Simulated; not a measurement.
The parent structure is Mg₃Sb₂ (space group P-3m1, No. 164; a = 4.5959 Å, c = 7.2716 Å).

Computed with DFT with PBE, PAW potentials and a 420 eV plane-wave cutoff, no spin-orbit coupling.

```tsv
level	lattice parameter a	lattice parameter c
PBE	4.596 Å	7.272 Å
```

**Question.** From these computed values, estimate the measured ones, and say how each level misses.

**Answer.** Measured: lattice parameter a 4.56187 Å (room temperature; as listed in arXiv:1807.00599); lattice parameter c 7.22944 Å (room temperature; as listed in arXiv:1807.00599). Computed minus measured — lattice parameter a: PBE +0.7 %; lattice parameter c: PBE +0.6 %. Measured values not marked as corrected hold thermal and zero-point effects that the static-lattice runs lack.

Stability against distortions was not tested.
